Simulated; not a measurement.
Start from KBr in the rock salt structure (space group Fm-3m, No. 225).

```
CELL_PARAMETERS angstrom
      0.00000     3.35276     3.35276
      3.35276     0.00000     3.35276
      3.35276     3.35276     0.00000
ATOMIC_POSITIONS crystal
  K  0.00000 0.00000 0.00000
  Br 0.50000 0.50000 0.50000
```

Cartesian axes are those of the cell as printed.

All numbers come from an electronic-structure code, PBE, PAW, cutoff 420 eV, no spin-orbit coupling.

For the base:

```
Property                        Result
-----------------------------  -------
Shortest interatomic distance  3.353 Å
Band gap                       4.31 eV
```

Modification: a free-standing slab of 3 layers (6 atoms, 2 a layer) is cut normal to the z axis, with 15 Å of vacuum and the in-plane cell held at bulk.

**Question.** Estimate the effect on the gap character, excess energy per area of both faces, shortest interatomic distance and band gap.

**Answer.** The gap character amounts to direct at Γ; the excess energy per area of both faces (slab less bulk energy over the cell's area: twice a surface energy) is 0.21 J/m²; the shortest interatomic distance shrinks by 0.0513 Å to 3.301 Å; the band gap increases by 0.01 eV, from 4.31 eV to 4.32 eV.

The excess energy carries the mismatch between the slab's and the bulk's meshes. Stability against distortions was not tested. k-point labels follow each cell's own Brillouin zone.
